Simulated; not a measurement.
A film of four MoS2 layers with vacuum between its periodic images (P-3m1, No. 164, 12 atoms in the cell; start mp-1027525; a measured phase of this formula has another space group) was calculated with PBEsol (PAW).

Settings: plane-wave cutoff 520 eV, 12×12×1 k mesh (along the axes of the cell as run), Fermi–Dirac smearing 0.01 eV, no spin polarisation, scalar-relativistic PAW data made under PBE.

Cell (relaxed at this level):

```
MoS2
1.0
    3.14089     0.00000     0.00000
   -1.57045     2.72009     0.00000
    0.00000     0.00000    34.07090
Mo S
4 8
Direct
  0.66667   0.33333   0.90767
  0.33333   0.66667   0.09233
  0.66667   0.33333   0.27701
  0.33333   0.66667   0.72299
  0.33333   0.66667   0.95344
  0.66667   0.33333   0.04656
  0.33333   0.66667   0.32274
  0.66667   0.33333   0.67726
  0.66667   0.33333   0.76875
  0.33333   0.66667   0.23125
  0.66667   0.33333   0.13809
  0.33333   0.66667   0.86191
```

Estimate the band gap and direct gap at Γ that the calculation returns.


band gap: 1.11 eV (on the SCF k mesh)
direct gap at Γ: 2.35 eV

Note: the relaxation could not lower the start's symmetry, so the cell can be a saddle point above a distorted one; the level has no dispersion term, so the spacing of the layers within the film can rest on weak binding, and the cell's length along c is mostly set by the vacuum of the start.

Spin–orbit coupling is not included.

The computed numbers hold no vibrational or temperature effects.

Cost on a shared machine: about 4 core-minutes (a rough figure).

A start named mp-… is a Materials Project structure, which need not be a measured phase.

The program is a first-principles code.
